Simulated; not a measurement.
**Pressure series in Cu3SbS4**

Base system: Cu₃SbS₄ (space group I-42m, No. 121; a = 5.340 Å, c = 10.635 Å).

Cell and atoms are relaxed at each pressure.

Method: PBEsol, no spin-orbit coupling.

Notes on the quantities. enthalpy: H = E + PV relative to the base's energy.

```
case              volume per atom       enthalpy  c/a ratio
----------------  ---------------  -------------  ---------
base                     18.95 Å³              –      1.992
pressure 0.9 GPa         18.75 Å³  +0.11 eV/atom      1.991
pressure 2.1 GPa       (withheld)  +0.25 eV/atom      1.991
pressure 4.5 GPa       (withheld)  +0.52 eV/atom      1.991
pressure 9 GPa         (withheld)  +1.01 eV/atom      1.990
```

Question: What belongs in the blanks?

Answer: 
- pressure 2.1 GPa, volume per atom: 18.49 Å³
- pressure 4.5 GPa, volume per atom: 18.04 Å³
- pressure 9 GPa, volume per atom: 17.33 Å³

Load acts through the strain it causes; cell and atoms are relaxed under it. Whether these cells are dynamically stable was not tested. Competing high-pressure phases were not computed. All final runs are without spin polarisation.
